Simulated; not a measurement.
## Response to strain in CdI2

Take CdI2 in the CdI2 type structure (space group P-3m1, No. 164; layered, stacked along the Cartesian z axis) as the base.

```xyz
3
Lattice="4.2422 0.0000 0.0000 -2.1211 3.6738 0.0000 0.0000 0.0000 6.8225" Properties=species:S:1:pos:R:3 pbc="T T T"
Cd     0.0000     0.0000     0.0000
I      0.0000     2.4492     1.7302
I      2.1211     1.2246     5.0923
```

Cartesian axes are those of the cell as printed.

Strains are applied to the cell and any free atomic positions relax; under biaxial strain the out-of-plane vector relaxes too.

Computed with PBE-D3(BJ)/PAW, no spin-orbit coupling.

Notes on the quantities. pressure: mean of the normal stresses, compression positive.

| change | ratio −ε⊥/ε∥ | band gap | pressure | shortest interatomic distance |
|---|---|---|---|---|
| base | – | 2.30 eV | 0.00 GPa | 2.999 Å |
| biaxial strain −3.00 %, plane normal [001], relaxed out of plane | 0.77 | 2.10 eV | 1.15 GPa | 2.973 Å |
| biaxial strain −2.50 %, plane normal [001], relaxed out of plane | 0.78 | 2.14 eV | 0.93 GPa | 2.977 Å |
| biaxial strain −2.00 %, plane normal [001], relaxed out of plane | 0.79 | 2.18 eV | 0.73 GPa | 2.981 Å |
| biaxial strain −1.00 %, plane normal [001], relaxed out of plane | 0.81 | 2.24 eV | 0.35 GPa | 2.990 Å |
| biaxial strain −0.50 %, plane normal [001], relaxed out of plane | – | 2.27 eV | 0.18 GPa | 2.994 Å |
| biaxial strain +0.50 %, plane normal [001], relaxed out of plane | – | 2.32 eV | -0.17 GPa | 3.003 Å |
| biaxial strain +1.00 %, plane normal [001], relaxed out of plane | 0.80 | 2.32 eV | -0.32 GPa | 3.008 Å |
| biaxial strain +2.00 %, plane normal [001], relaxed out of plane | 0.82 | 2.26 eV | -0.62 GPa | 3.017 Å |
| biaxial strain +3.00 %, plane normal [001], relaxed out of plane | 0.82 | 2.14 eV | -0.91 GPa | 3.027 Å |

Spin-orbit coupling, missing from the scalar runs, can matter with I. No phonon test of stability was made.
